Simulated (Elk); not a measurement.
## Converging the k-point mesh: W (Im-3m, 1 atom in the cell)

```yaml
crystal:
  lattice:
    - [-1.57210, 1.57210, 1.57210]
    - [1.57210, -1.57210, 1.57210]
    - [1.57210, 1.57210, -1.57210]
  atoms:
    - { symbol: W, position: [0.00000, 0.00000, 0.00000] }
```

Level of theory: Elk 10.2.4 with PBE, all-electron FP-LAPW, Elk's shipped species files, APW+lo basis with extra local orbitals.

Base settings: xctype = 20; rgkmax = 8; stype = 3; swidth = 0.00367493 Ha; ngridk = 7 7 7; gmaxvr = 14 1/bohr; nxlo = 2; lorbcnd = true; rmtscf = 0.86; lmaxi = 2.

The second cell is the first with its lattice scaled by 0.98.

Only quantities that move along the ladder and can be compared are tabulated.

The starting cell has typed, rounded lattice constants, without a prior relaxation at this level. Its lattice was rescaled by up to half a per cent. Spin polarisation is off. Values depend on the basis (sphere radii, cutoffs, local orbitals), which need not be converged.

```tsv
ngridk	free energy less the last step's (meV/atom)	energy of the compressed cell less the first (meV/atom)
3 3 3	407.53	221.58
5 5 5	-47.07	152.94
7 7 7	63.05	153.73
8 8 8	5.36	159.11
10 10 10	5.38	158.90
13 13 13	-10.67	152.41
15 15 15	3.16	154.11
17 17 17	-0.21	153.54
21 21 21	1.55	153.99
26 26 26	0.00	153.51
```

Coarsest ngridk that holds the free energy within 5 meV/atom of the last step, with all finer ones: 15 15 15; the step before is off by 11 meV/atom.

Coarsest ngridk that holds the energy of the compressed cell less the first within 1 meV/atom of the last step, with all finer ones: 15 15 15; the step before is off by 1.1 meV/atom.

Two neighbours can agree and both be off: 8 8 8 and 10 10 10 differ by 0.03 meV/atom in the free energy, yet lie about 5.4 meV/atom from the last step.
